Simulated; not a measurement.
Structure of amorphous germanium oxide (Ge₁₈O₃₆) (periodic cell):

```xyz
54
Lattice="9.6846 0.0000 0.0000 0.0000 9.6846 0.0000 0.0000 0.0000 9.6846" Properties=species:S:1:pos:R:3 pbc="T T T"
Ge     2.7646     6.4700     5.0536
Ge     2.7455     2.0224     0.1153
Ge     8.5251     3.0092     7.1910
Ge     1.5419     2.2010     5.7703
Ge     7.6654     7.5907     3.4126
Ge     7.9497     9.6398     7.9720
Ge     5.9288     9.4792     5.4315
Ge     1.0689     1.5786     2.5554
Ge     6.4078     2.7614     4.5929
Ge     1.1432     7.9837     2.7743
Ge     6.4014     4.4671     8.8036
Ge     1.1470     8.8027     9.3010
Ge     3.4441     3.9837     7.2392
Ge     5.5877     5.6265     3.9564
Ge     7.5268     2.3231     1.6449
Ge     2.8160     9.0234     6.7440
Ge     5.7922     6.8784     1.1251
Ge     5.4979     0.1240     0.4616
O      7.4210     7.3586     1.6634
O      7.4790     9.3086     6.2922
O      1.0003     7.7102     1.0143
O      2.6300     3.4575     8.7596
O      7.3135     3.1965     3.1494
O      9.2870     8.1673     3.6627
O      4.4947     6.7047     4.8272
O      5.2637     4.0912     4.7361
O      7.9218     4.5144     7.8847
O      9.2193     1.7752     1.6458
O      2.0633     8.0017     5.5346
O      7.2928     6.0521     4.2375
O      1.6523     0.6765     6.6572
O      7.6529     2.4857     5.7787
O      9.3207     8.6068     8.3845
O      1.4175     0.8348     9.6735
O      6.5217     9.1536     8.8753
O      6.5291     0.8637     1.6915
O      1.7905     9.6477     2.8843
O      3.1885     2.8117     5.9301
O      5.1781     3.9265     7.6292
O      0.5142     3.2673     6.7503
O      4.7393     8.3206     1.0759
O      2.6499     5.4445     6.5372
O      5.1144     5.6770     2.2440
O      5.8984     6.0986     9.2308
O      5.4134     1.3256     4.7042
O      4.3270     1.2791     9.4886
O      6.3141     8.6171     3.9314
O      8.3118     1.6603     8.3424
O      0.8364     2.2898     4.1650
O      2.5614     8.3022     8.3477
O      4.5717     9.1247     6.5308
O      6.7245     3.4259     0.5072
O      2.3773     2.5320     1.7815
O      1.9580     6.4962     3.4160
```

Method: PBE, scalar-relativistic without spin-orbit coupling (plane waves to 420 eV, PAW).

It comes from a melt-quench run on a machine-learned potential (CHGNet), relaxed afterwards by DFT. O atoms were pushed apart under 1.9 Å during the dynamics, to hinder bonds among them. It is the lowest in DFT energy of 2 quenches. It is a model cell: composition and starting density were chosen by hand, and all elements were melted together. No dispersion term was used. Its density started from a set value of 3.71 and ended at 3.44 g/cm³. The simulated quench (nominally 84 K/ps over its main leg) is rapid and tends to freeze in more defects than a deposited or slowly cooled glass has. Values belong to this one cell and scatter from quench to quench. The volume was free in the relaxation, at fixed shape. Stress components on the final sampling reach 2.3 GPa.

Bonds are counted up to Ge-Ge 2.81 Å, Ge-O 2.04 Å, O-O 1.58 Å. Two cations that share two anions don't count as bonded, nor two that share one unless they lie closer than Ge-Ge 2.57 Å.

**Question.** Give the coordination numbers, mean bond lengths and angles.

**Answer.** 
```yaml
Mean coordination of Ge by anions: 4.00 (18 with 4)
Mean coordination of O: 2.00 (36 with 2)
Mean Ge-O bond: 1.774 Å (spread 0.016 Å, 72 counted)
Bond angle at Ge: mean 109.4°, spread 7.2°
Bond angle at O: mean 130.9°, spread 11.4°
```

**Question.** List the pairs of like atoms that count as bonded by the rules above.

**Answer.** There are none by these rules.
